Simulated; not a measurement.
The slab is beta-cristobalite SiO2(111) with single silanols, 2x2 cell, lowest Si atoms H-capped and held; cell 10.3 x 10.3 Å at 60°; in-plane lattice constant set by hand; about 7 Å thick over the host's atoms, 24 atoms held. These are PBE-D3(BJ) (plane waves to 420 eV, PAW) values and carry that method's errors. k mesh 1 x 1 x 1. The slab states were run without spin polarisation. Results hold for this slab, coverage and mesh. All energies are electronic energies at 0 K, without vibrations. Each state was relaxed from one prepared geometry.

End state of this step: the surface fragment of SiHCl3 exchanges a second ligand with a neighbouring O-H group. Atoms near the product:

```
atom     x (Å)   y (Å)   z (Å)
------  ------  ------  ------
Si(1)    2.273   1.424   6.632
Si(4)    1.865   4.415   7.616
O(17)    1.192   0.415   7.292
O(19)    1.822   2.971   6.874
O(21)    3.744   1.142   7.258
H(49)    2.353   2.648  10.000
O(52)    2.271   4.132   9.189
H(53)    2.916   4.731   9.617
O(54)    4.740  -0.309   9.274
H(55)    4.152   0.282   9.784
Si(a0)   1.001  -2.448   9.820
Cl(a2)  -0.490  -3.454  10.875
Cl(a3)   2.404   1.503  10.683
H(a4)    1.874  -1.767  10.789
```

Question: What energy does it take to move HCl into the gas, one a cell, with the surface relaxed behind it, and what are its closest contacts before it leaves?

Answer: 0.53 eV. Its closest contacts to the rest of the cell: H(49)...O(52) 1.69 Å, H(49)...H(53) 2.19 Å, Cl(a3)...H(55) 2.31 Å.

The cristobalite slab is an idealised model of a hydroxylated silica surface, not a relaxed bulk phase.
